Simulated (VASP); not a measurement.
## ZrN: energy against the displacement of an atom

ZrN (rock salt, Fm-3m, 11.608 Å³/atom and stress up to 0.01 GPa in the relaxed cell, cube axes along x, y and z) under a displacement u of the N atom at (2.264, 2.264, 2.264) Å, one of 2 in the cell, and of all its periodic images, along (0, 0, 1). LDA in VASP (plane waves, PAW), 600 eV, 16×16×16 Γ-centred mesh, Methfessel-Paxton smearing 0.10 eV; the cell and the other atoms are held.

Here q stands for square of the displacement and y for E less E0.

| square of the displacement (Å²) | E less E0 (meV/cell) |
|---|---|
| 0.0000 | 0.0 |
| 0.0004 | 2.2 |
| 0.0016 | 9.1 |
| 0.0049 | 28.4 |
| 0.0324 | ? |

The 4 complete rows are fitted with a straight line, y against q. Means: q 0.0017250, y 9.93. About the means, the sum of products is 0.086117 and the sum of squares of q is 1.4827e-5; the slope is their ratio. Least squares gives y = -0.09 + 5808·q. Residuals (row less fit): 0.09, -0.03, -0.10, 0.03; standard error 0.10 (degrees of freedom: 2). By symmetry the energy is the same for u and −u. Twice the slope is the force constant of this zone-centre displacement, 11.62 ± 0.05 eV/Å².

Question: What does the fit predict for y at q = 0.0324, and how far is the calculated value from it?

Answer: y = -0.09 + 5808 × 0.0324 = 188.09 meV/cell. The calculation gives 189.7 meV/cell, 1.61 meV/cell above the prediction (0.8 % of the range of y in the table). The row lies outside the fitted rows, so this is an extrapolation. From the scatter of the fitted rows alone, a prediction at this place has a standard error of 0.82 meV/cell, so the miss is 2.0 times that.

A polynomial of degree 2 through the 6 other runs of the series gives 189.8 there. In a metal these values are sensitive to mesh and smearing; energies are taken to zero smearing, stresses follow the free energy. The runs aren't spin-polarised. For ZrN: the electron count is odd and the run is not spin-polarised, which forces a metal. Rows are the converged runs of the series near zero and its far end, less any whose ions stayed unrelaxed beside relaxed ones; series whose fitted rows scatter by over a few per cent of the range, as at a crossing or softening among them, aren't shown in this form. Most that stay on the fit to the last digits aren't either.
